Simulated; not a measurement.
```xyz
18
Lattice="3.2162 0.0000 0.0000 -1.6081 2.7853 0.0000 0.0000 0.0000 23.9779" Properties=species:S:1:pos:R:3 pbc="T T T"
B      0.0000     0.0000    -0.1115
P      0.0000     0.0000     1.8372
B      0.0000     1.8569     2.4842
P      0.0000     1.8569     4.4559
B      1.6081     0.9284     5.1123
P      1.6081     0.9284     7.0845
B      0.0000     0.0000     7.7354
P      0.0000     0.0000     9.6988
Ga     0.0000     1.8569    10.9260
N      0.0000     1.8569    12.8580
Ga     1.6081     0.9284    13.5414
N      1.6081     0.9284    15.4966
Ga     0.0000     0.0000    16.1701
N      0.0000     0.0000    18.1333
Ga     0.0000     1.8569    18.7966
N      0.0000     1.8569    20.7652
Ga     1.6081     0.9284    21.4190
N      1.6081     0.9284    23.4039
```

These are PBE (plane waves to 420 eV, PAW) values and carry that method's errors. Scalar-relativistic, without spin–orbit coupling; PBE gaps are too small against experiment. Its k-point mesh 9×9×1, Fermi–Dirac width 0.01 eV.

This cell holds two materials in layers. Name them, and give its gap.

A (111) superlattice of 4 double layers of BP and 5 of GaN (both in the zinc blende type), in-plane lattice that of BP; the cell holds B4P4Ga5N5 (GaN held in this type, which need not be the stable form).
```
Quantity                                                                     Value
------------------------------------------------------------------  --------------
PBE gap of the superlattice over the mesh and listed points off it   under 0.05 eV
slope of the mean potential energy in BP                            -2.9 MV/cm × e
slope of the mean potential energy in GaN                           +4.6 MV/cm × e
```
